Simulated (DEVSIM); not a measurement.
Device: TiN/SiO2/p-Si capacitor, at 250 K.

```tsv
layer (left to right)	material	thickness (nm)	Na (cm⁻³)
1	SiO2	2.60	-
2	Si	14000	1.7e15
```

Metal gate on the left, work function 4.7 eV. Fixed charge at the semiconductor interface 1.52e12 cm⁻² (in units of +e); interface traps 3e11 cm⁻² eV⁻¹, uniform in energy, neutral level at 0.5 of the gap above the valence band.

This is a model device: material constants are rounded textbook-type values typed into the input, and sizes, dopings and lifetimes were drawn at random. Values at 300 K; Nc and Nv go as T^1.5, mobilities as T to minus their exponent, the gap by Varshni's rule with the affinity fixed.

```tsv
parameter	SiO2	Si
gap (eV)	9	1.124
affinity (eV)	0.9	4.05
permittivity	3.9	11.7
Nc (cm⁻³)	-	2.86e19
Nv (cm⁻³)	-	3.1e19
Varshni α (eV/K)	-	0.000473
Varshni β (K)	-	636
```

DEVSIM, 1D Poisson equation in equilibrium, Boltzmann statistics, complete ionisation; no quantum confinement or tunnelling. Metal contacts follow the ideal Schottky-Mott rule: no Fermi-level pinning, no interface dipoles.

Tabulate band edges, carrier densities and field at 0.2 V on the gate.

Energies count from the Fermi level of the right contact; mesh points crowd at the junctions.

```json
[
 {"x (μm)": "0.000", "Ec (eV)": "3.600", "Ev (eV)": "-5.400", "n (cm⁻³)": "< 1e2", "p (cm⁻³)": "< 1e2", "field (V/cm)": "-610000"},
 {"x (μm)": "0.001032", "Ec (eV)": "3.537", "Ev (eV)": "-5.463", "n (cm⁻³)": "< 1e2", "p (cm⁻³)": "< 1e2", "field (V/cm)": "-610000"},
 {"x (μm)": "0.002063", "Ec (eV)": "3.474", "Ev (eV)": "-5.526", "n (cm⁻³)": "< 1e2", "p (cm⁻³)": "< 1e2", "field (V/cm)": "-610000"},
 {"x (μm)": "0.003124", "Ec (eV)": "0.292", "Ev (eV)": "-0.844", "n (cm⁻³)": "2.8e13", "p (cm⁻³)": "230", "field (V/cm)": "18000"},
 {"x (μm)": "0.006773", "Ec (eV)": "0.299", "Ev (eV)": "-0.837", "n (cm⁻³)": "2.1e13", "p (cm⁻³)": "310", "field (V/cm)": "18000"},
 {"x (μm)": "0.01388", "Ec (eV)": "0.311", "Ev (eV)": "-0.825", "n (cm⁻³)": "1.2e13", "p (cm⁻³)": "560", "field (V/cm)": "18000"},
 {"x (μm)": "0.03048", "Ec (eV)": "0.340", "Ev (eV)": "-0.796", "n (cm⁻³)": "3.0e12", "p (cm⁻³)": "2100", "field (V/cm)": "17000"},
 {"x (μm)": "0.09338", "Ec (eV)": "0.444", "Ev (eV)": "-0.692", "n (cm⁻³)": "2.4e10", "p (cm⁻³)": "260000", "field (V/cm)": "16000"},
 {"x (μm)": "0.2160", "Ec (eV)": "0.616", "Ev (eV)": "-0.520", "n (cm⁻³)": "8300000", "p (cm⁻³)": "7.7e8", "field (V/cm)": "12000"},
 {"x (μm)": "0.5021", "Ec (eV)": "0.864", "Ev (eV)": "-0.272", "n (cm⁻³)": "< 1e2", "p (cm⁻³)": "7.6e13", "field (V/cm)": "4900"},
 {"x (μm)": "1.170", "Ec (eV)": "0.931", "Ev (eV)": "-0.206", "n (cm⁻³)": "< 1e2", "p (cm⁻³)": "1.7e15", "field (V/cm)": "≈ 0"},
 {"x (μm)": "3.700", "Ec (eV)": "0.931", "Ev (eV)": "-0.205", "n (cm⁻³)": "< 1e2", "p (cm⁻³)": "1.7e15", "field (V/cm)": "≈ 0"},
 {"x (μm)": "8.291", "Ec (eV)": "0.931", "Ev (eV)": "-0.205", "n (cm⁻³)": "< 1e2", "p (cm⁻³)": "1.7e15", "field (V/cm)": "≈ 0"},
 {"x (μm)": "11.56", "Ec (eV)": "0.931", "Ev (eV)": "-0.205", "n (cm⁻³)": "< 1e2", "p (cm⁻³)": "1.7e15", "field (V/cm)": "≈ 0"},
 {"x (μm)": "13.20", "Ec (eV)": "0.931", "Ev (eV)": "-0.205", "n (cm⁻³)": "< 1e2", "p (cm⁻³)": "1.7e15", "field (V/cm)": "≈ 0"},
 {"x (μm)": "13.66", "Ec (eV)": "0.931", "Ev (eV)": "-0.205", "n (cm⁻³)": "< 1e2", "p (cm⁻³)": "1.7e15", "field (V/cm)": "≈ 0"},
 {"x (μm)": "13.86", "Ec (eV)": "0.931", "Ev (eV)": "-0.205", "n (cm⁻³)": "< 1e2", "p (cm⁻³)": "1.7e15", "field (V/cm)": "≈ 0"},
 {"x (μm)": "13.94", "Ec (eV)": "0.931", "Ev (eV)": "-0.205", "n (cm⁻³)": "< 1e2", "p (cm⁻³)": "1.7e15", "field (V/cm)": "≈ 0"},
 {"x (μm)": "13.98", "Ec (eV)": "0.931", "Ev (eV)": "-0.205", "n (cm⁻³)": "< 1e2", "p (cm⁻³)": "1.7e15", "field (V/cm)": "≈ 0"},
 {"x (μm)": "13.99", "Ec (eV)": "0.931", "Ev (eV)": "-0.205", "n (cm⁻³)": "< 1e2", "p (cm⁻³)": "1.7e15", "field (V/cm)": "≈ 0"},
 {"x (μm)": "14.00", "Ec (eV)": "0.931", "Ev (eV)": "-0.205", "n (cm⁻³)": "< 1e2", "p (cm⁻³)": "1.7e15", "field (V/cm)": "≈ 0"},
 {"x (μm)": "14.00", "Ec (eV)": "0.931", "Ev (eV)": "-0.205", "n (cm⁻³)": "< 1e2", "p (cm⁻³)": "1.7e15", "field (V/cm)": "≈ 0"}
]
```
